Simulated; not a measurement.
BP (Imm2), r2SCAN with spin-orbit coupling, rigid bands: Condition of this run: biaxial stress in (110) of -8 GPa (compression positive) (the target of the relaxation). band gap 1.23 eV, N_c = 2.62e19 cm⁻³ and N_v = 7.66e18 cm⁻³ at 300 K, conductivity masses along x (a = (-0.03, 2.27, 2.31) Å; b = (2.27, -0.03, 2.31) Å; c = (2.25, 2.25, 0.00) Å) of 0.393 mₑ (electrons) and 0.301 mₑ (holes). Take k_BT = 0.02585 eV.

What thermal injection velocity √(2k_BT/πm) limits a ballistic channel along the direction named?

8.58e6 cm/s for electrons and 9.81e6 cm/s for holes, a ratio of √(m_h/m_e) = 0.875, for dilute carriers.

What built-in voltage has an abrupt junction with N_A = 1e16 and N_D = 1e17 cm⁻³, all dopants ionised?

V_bi = E_g/e − (k_BT/e) ln(N_c N_v/(N_A N_D)) = 1.23 − 0.02585 × 12.21 = 0.91 V. It follows the computed gap one for one.

A film of it is 3 nm thick, with its normal along the direction named. Estimate the confinement energies in an infinite well.

ħ²π²/(2m t²) = 0.376 eV·nm²/(m/mₑ × t²) gives 106 meV for electrons and 139 meV for holes, so the gap would widen to about 1.48 eV. Finite barriers and nonparabolic bands lower this, and with several valleys or bands the heaviest mass along the normal sets the lowest level, not this average.

Rigid, parabolic bands with the computed gap; masses take one relaxation time for all states. Geometry: cell and atoms relaxed with PBEsol.
